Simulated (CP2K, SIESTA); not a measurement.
A SIESTA input for a self-consistent single point of a sheet of TiSe2 (3 atoms in the cell) (DFT, GGA PBE, numerical atomic orbitals DZP, PseudoDojo PBE standard norm-conserving potentials (rewritten from UPF to PSML)):

```
# files in the folder: Ti.psml Se.psml (PseudoDojo PBE standard)
SystemName  TiSe2
SystemLabel TiSe2

NumberOfAtoms                3
NumberOfSpecies              2
%block ChemicalSpeciesLabel
  1 22 Ti
  2 34 Se
%endblock ChemicalSpeciesLabel
LatticeConstant              1.0 Ang
%block LatticeVectors
     3.616017000    0.000000000    0.000000000
    -1.808009000    3.131563000    0.000000000
     0.000000000    0.000000000   16.940023000
%endblock LatticeVectors
AtomicCoordinatesFormat      Fractional
%block AtomicCoordinatesAndAtomicSpecies
     0.018784000    0.002394000    0.497143000  1
     0.343516000    0.649619000    0.587342000  2
     0.637701000    0.347988000    0.415515000  2
%endblock AtomicCoordinatesAndAtomicSpecies

XC.functional                GGA
XC.authors                   PBE
PAO.BasisSize                DZP
PAO.EnergyShift              0.01 Ry
MeshCutoff                   350 Ry
%block kgrid.MonkhorstPack
    6   0   0  0.0
    0   6   0  0.0
    0   0   1  0.0
%endblock kgrid.MonkhorstPack
OccupationFunction           MP
OccupationMPOrder            0
ElectronicTemperature        580.23 K

MaxSCFIterations             150
SCF.Mixer.Method             Pulay
SCF.Mixer.Weight             0.2
SCF.Mixer.History            8
SCF.DM.Tolerance             1.0E-04
Diag.ParallelOverK           true
WriteForces                  true
```

Question: Translate this input to CP2K.

Answer: One input that does it (others would too):

```
&GLOBAL
  PROJECT calc
  RUN_TYPE ENERGY_FORCE
  PRINT_LEVEL LOW
&END GLOBAL
&FORCE_EVAL
  METHOD Quickstep
  STRESS_TENSOR ANALYTICAL
  &DFT
    BASIS_SET_FILE_NAME BASIS_MOLOPT_UZH
    POTENTIAL_FILE_NAME POTENTIAL_UZH
    &QS
      METHOD GPW
      EPS_DEFAULT 1E-10
    &END QS
    &MGRID
      CUTOFF 600
      REL_CUTOFF 50
      NGRIDS 5
    &END MGRID
    &SCF
      SCF_GUESS ATOMIC
      EPS_SCF 1E-6
      MAX_SCF 100
      ADDED_MOS 5
      &DIAGONALIZATION
        ALGORITHM STANDARD
      &END DIAGONALIZATION
      &MIXING
        METHOD BROYDEN_MIXING
        ALPHA 0.3
        NBUFFER 8
      &END MIXING
      &SMEAR ON
        METHOD GAUSSIAN
        SIGMA [eV] 0.05
      &END SMEAR
    &END SCF
    &KPOINTS
      SCHEME MONKHORST-PACK 6 6 1
      GAMMA_CENTERED T
    &END KPOINTS
    &XC
      &XC_FUNCTIONAL PBE
      &END XC_FUNCTIONAL
    &END XC
    &PRINT
      &MO
        EIGENVALUES T
        OCCUPATION_NUMBERS T
        NDIGITS 8
        FILENAME mo
        &EACH
          QS_SCF 0
        &END EACH
        ADD_LAST NUMERIC
      &END MO
      &MULLIKEN OFF
      &END MULLIKEN
    &END PRINT
  &END DFT
  &SUBSYS
    &CELL
      A 3.61601700 0.00000000 0.00000000
      B -1.80800900 3.13156300 0.00000000
      C 0.00000000 0.00000000 16.94002300
      PERIODIC XYZ
    &END CELL
    &COORD
      Ti       0.06359489     0.00749696     8.42161385
      Se       0.06764270     2.03432282     9.94958699
      Se       1.67677222     1.08974635     7.03883366
    &END COORD
    &KIND Ti
      BASIS_SET DZVP-MOLOPT-PBE-GTH-q12
      POTENTIAL GTH-PBE-q12
    &END KIND
    &KIND Se
      BASIS_SET DZVP-MOLOPT-PBE-GTH-q6
      POTENTIAL GTH-PBE-q6
    &END KIND
  &END SUBSYS
  &PRINT
    &FORCES ON
    &END FORCES
    &STRESS_TENSOR ON
    &END STRESS_TENSOR
  &END PRINT
&END FORCE_EVAL
```

Basis, cutoffs, solver keys and any potentials are the target program's own. This input uses DFT PBE, GPW, DZVP-MOLOPT-PBE-GTH basis, GTH-PBE potentials (POTENTIAL_UZH).

The starting cell was generated: these elements placed on a structure prototype, without a prior relaxation; it need not be a known phase or ordering of this composition. Its atoms were displaced at random.
